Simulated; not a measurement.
Base system: SrTiO3 in the cubic perovskite structure (space group Pm-3m, No. 221).

```yaml
crystal:
  lattice:
    - [3.90695, 0.00000, 0.00000]
    - [0.00000, 3.90695, 0.00000]
    - [0.00000, 0.00000, 3.90695]
  atoms:
    - { symbol: Sr, position: [0.00000, 0.00000, 0.00000] }
    - { symbol: Ti, position: [0.50000, 0.50000, 0.50000] }
    - { symbol: O, position: [0.00000, 0.50000, 0.50000] }
    - { symbol: O, position: [0.50000, 0.50000, 0.00000] }
    - { symbol: O, position: [0.50000, 0.00000, 0.50000] }
```

Method: r2SCAN, no spin-orbit coupling.

For the base:

```
Item                            Result
-----------------------------  -------
Width of the top valence band  1.06 eV
Band gap                       2.26 eV
Lattice parameter a            3.907 Å
```

The change: full substitution Sr → Ca, then cell and atoms are relaxed.

**Question.** What does the calculation give for the width of the top valence band, band gap and lattice parameter a after the change?

**Answer.** The width of the top valence band rises by 0.04 eV, from 1.06 eV to 1.10 eV; the band gap rises by 0.064 eV (2.26 eV → 2.33 eV); the lattice parameter a shrinks by 0.055 Å, from 3.907 Å to 3.852 Å.

Stability against distortions was not tested. The final runs are not spin-polarised. Many cubic perovskites are stable only at high temperature; tilts and polar distortions were not tested.
